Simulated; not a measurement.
Consider this model of amorphous Hf$_{32}$La$_{4}$O$_{70}$.

```
CELL_PARAMETERS angstrom
     11.23605    -0.14991    -0.16294
     -0.14991    11.20141    -0.15302
     -0.16294    -0.15302    11.47497
ATOMIC_POSITIONS crystal
  Hf 0.47615 0.33502 0.68127
  Hf 0.02386 0.68186 0.49770
  Hf 0.74820 0.00040 0.03808
  Hf 0.21467 0.44299 0.60261
  Hf 0.99946 0.24866 0.69355
  Hf 0.28391 0.87946 0.36735
  Hf 0.27570 0.43317 0.06388
  Hf 0.22855 0.72694 0.06404
  Hf 0.04543 0.00083 0.15816
  Hf 0.26178 0.15332 0.90303
  Hf 0.63902 0.83691 0.73807
  Hf 0.54134 0.09325 0.84603
  Hf 0.44672 0.27209 0.40430
  Hf 0.32199 0.11479 0.19176
  Hf 0.79935 0.55495 0.67832
  Hf 0.35296 0.86507 0.85035
  Hf 0.81040 0.65667 0.95816
  Hf 0.10557 0.59183 0.81375
  Hf 0.74975 0.33619 0.81709
  Hf 0.69342 0.77478 0.46986
  Hf 0.15497 0.15317 0.44846
  Hf 0.52618 0.53399 0.87393
  Hf 0.86803 0.19376 0.30156
  Hf 0.69245 0.18571 0.54113
  Hf 0.60295 0.02792 0.29643
  Hf 0.17451 0.93712 0.63024
  Hf 0.90307 0.98860 0.53696
  Hf 0.39427 0.68264 0.61999
  Hf 0.87208 0.74516 0.25203
  Hf 0.54939 0.30430 0.07486
  Hf 0.01152 0.23120 0.99311
  Hf 0.98992 0.47881 0.18966
  La 0.68945 0.45907 0.35506
  La 0.53513 0.73875 0.15133
  La 0.00937 0.88943 0.87806
  La 0.30072 0.56822 0.34211
  O  0.21705 0.98731 0.80513
  O  0.56683 0.74361 0.59089
  O  0.81981 0.49851 0.85911
  O  0.54315 0.11823 0.45078
  O  0.62339 0.20959 0.71990
  O  0.22220 0.76472 0.24622
  O  0.88922 0.24161 0.85586
  O  0.00133 0.88030 0.65721
  O  0.18709 0.08773 0.05642
  O  0.69001 0.97351 0.86328
  O  0.71188 0.67976 0.29205
  O  0.19694 0.75999 0.87629
  O  0.09787 0.30121 0.54092
  O  0.89256 0.62101 0.11821
  O  0.62990 0.63783 0.99500
  O  0.74390 0.70114 0.78120
  O  0.98567 0.09677 0.40008
  O  0.36231 0.25322 0.07600
  O  0.50059 0.18197 0.23762
  O  0.27941 0.22425 0.33088
  O  0.38855 0.45861 0.76875
  O  0.13754 0.82031 0.48032
  O  0.40518 0.97020 0.26340
  O  0.87959 0.80802 0.43840
  O  0.75818 0.04842 0.42246
  O  0.98416 0.63051 0.32690
  O  0.30569 0.82712 0.67163
  O  0.17764 0.02150 0.28377
  O  0.61009 0.36753 0.91839
  O  0.49274 0.94487 0.75076
  O  0.85120 0.13308 0.62874
  O  0.22397 0.61063 0.68892
  O  0.97228 0.68703 0.88139
  O  0.17859 0.55924 0.97891
  O  0.46708 0.42619 0.32652
  O  0.74478 0.11189 0.19825
  O  0.16760 0.44986 0.20545
  O  0.40183 0.21102 0.79878
  O  0.74436 0.89715 0.60741
  O  0.17660 0.31099 0.96859
  O  0.36789 0.74661 0.44922
  O  0.62877 0.15152 0.99632
  O  0.76702 0.28092 0.42204
  O  0.09586 0.41530 0.74306
  O  0.37990 0.80615 0.02060
  O  0.13671 0.54273 0.47738
  O  0.96895 0.61313 0.65129
  O  0.99862 0.18320 0.17597
  O  0.66273 0.39050 0.17199
  O  0.57519 0.33457 0.52795
  O  0.33975 0.29270 0.55860
  O  0.09143 0.16887 0.82438
  O  0.40104 0.03174 0.94236
  O  0.44560 0.45609 0.01262
  O  0.37167 0.52230 0.53842
  O  0.90513 0.91606 0.22094
  O  0.09516 0.85369 0.06698
  O  0.26573 0.02205 0.50084
  O  0.59129 0.86100 0.35924
  O  0.81360 0.83123 0.00292
  O  0.74677 0.60250 0.51745
  O  0.93182 0.04759 0.00522
  O  0.89927 0.37756 0.28797
  O  0.83458 0.37031 0.66166
  O  0.07284 0.08901 0.60234
  O  0.61994 0.92510 0.13441
  O  0.47499 0.70892 0.79880
  O  0.61952 0.47069 0.72677
  O  0.34761 0.60717 0.14572
  O  0.95663 0.38733 0.04529
```

Methods: PBE, scalar-relativistic without spin-orbit coupling; r2SCAN, scalar-relativistic without spin-orbit coupling. Neutral PBE cell, which sets geometry, pressure and energy: sampling: a 2×2×2 Γ-centred mesh; Fermi-Dirac width 0.02 eV; no spin polarisation.

The cell was made by melting and quenching with the CHGNet potential and then relaxed with DFT. O atoms were pushed apart during the dynamics, to hinder bonds among them. The hot cell started wider than the set density and was brought back towards it in steps. It is the lowest in DFT energy of 4 quenches. It is a model cell: composition and starting density were chosen by hand, and all elements were melted together. No dispersion term was used. The simulated quench is rapid and tends to freeze in more defects than a deposited or slowly cooled glass has. One small periodic cell is one sample of the glass; other quenches scatter about these values. Volume and shape were free in the relaxation.

Q: Give the pressure, the energy against reference phases and the spacing of the highest filled and lowest empty levels.

A: 
```yaml
Pressure on a 2×2×2 Γ-centred mesh: -0.02 GPa
Largest force and stress component on that mesh (the relaxation ran on the zone centre alone): 0.03 eV/Å and 0.0 GPa
Energy relative to HfO2 (P2_1/c) + hexagonal La2O3 (lowest mix at this level among the phases computed, not always the ambient ones): 0.153 eV/atom
Level gap on a 2×2×2 Γ-centred mesh (PBE): 3.63 eV
Level gap at the zone centre (PBE): 3.64 eV
Level gap at the zone centre (r2SCAN): 4.06 eV
Distance between the nearest levels spread over more than a fifth of the atoms or a third of the atoms of their main element (six at least) (PBE, zone centre): 4.07 eV
```

Q: At PBE and the zone centre, how localised are the states just below and above the Fermi level (participation number: the atoms over which a state spreads)?

A: The highest filled state is spread over 5.9 atoms' worth, largest on O105, with weights by element (charge in smoothed Voronoi cells) O 0.94, Hf 0.04, La 0.02. The lowest empty state is spread over 17.9 atoms' worth, largest on La34, with weights by element (charge in smoothed Voronoi cells) O 0.42, La 0.31, Hf 0.27.

At PBE the levels at the filled edge of the gap are localised (band-tail or defect states), and the nearest spread-out levels lie 4.1 eV apart at the zone centre.

Neighbours within Hf-Hf 3.34 Å, Hf-La 3.65 Å, Hf-O 2.56 Å, La-La 3.96 Å, La-O 3.00 Å, O-O 1.58 Å count as bonded. Two cations that share two anions don't count as bonded, nor two that share one unless they lie closer than Hf-Hf 3.25 Å, Hf-La 3.55 Å, La-La 3.85 Å.

Added carriers, by PBE, scalar-relativistic without spin-orbit coupling on the zone centre alone. Charged cells keep the cell fixed and stand in a uniform background, with no image correction, at a width of 0.01 eV; where the count is odd the moment is locked at 1 μB, unless the neutral cell bore moments. Each starts from the undistorted neutral geometry alone. PBE's self-interaction favours spread-out carriers, so it can miss traps that a hybrid finds.

Q: What happens at PBE when the cell takes an extra electron and the atoms relax?

A: Relaxation lowers the charged cell by 0.34 eV. The largest moves are O47 0.15 Å, La33 0.14 Å, La36 0.12 Å, O77 0.12 Å. The level that holds the added charge spreads over 12.1 atoms' worth, most on La34 (weight 0.16): a partly localised carrier. No bond crosses its cut-off with a change of over 0.15 Å (metal-metal contacts aside). Made neutral again at that geometry, the cell lies +0.52 eV from the neutral start.

Q: What happens at PBE when the cell takes a hole and the atoms relax?

A: Relaxation lowers the charged cell by 0.40 eV. The largest moves are O42 0.22 Å, O90 0.21 Å, O65 0.16 Å, O105 0.11 Å. The level that was emptied spreads over 3.8 atoms' worth, most on O105 (weight 0.39): a localised (trapped) carrier, which neighbours of that atom can share. No bond crosses its cut-off with a change of over 0.15 Å (metal-metal contacts aside). Made neutral again at that geometry, the cell lies +0.92 eV from the neutral start.
